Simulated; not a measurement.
The parent structure is TiAl (space group P4/mmm, No. 123; a = 2.813 Å, c = 4.058 Å). Axes: x, y, z lie along a, b, c of the conventional cell.

All numbers come from r2SCAN (PAW, scalar-relativistic without spin-orbit coupling).

For the base:

The pressure comes out as 0.0 GPa and the shortest interatomic distance comes out as 2.813 Å.

Now apply this change: the cell is stretched by 3.58 % along y with no lateral relaxation; the atoms relax in the strained cell.

### Question
What happens to the energy relative to the base?

### Answer
The energy goes up by 13 meV/atom.

### Question
Estimate the effect on the pressure.

### Answer
The pressure (mean of the normal stresses, compression positive) goes from zero to -3.9 GPa.

Without a gap, meshes like the base's 16×16×12 leave anisotropic stresses uncertain by several tenths of a GPa, and small strain energies with them. Stability against distortions was not tested. All final runs are without spin polarisation.
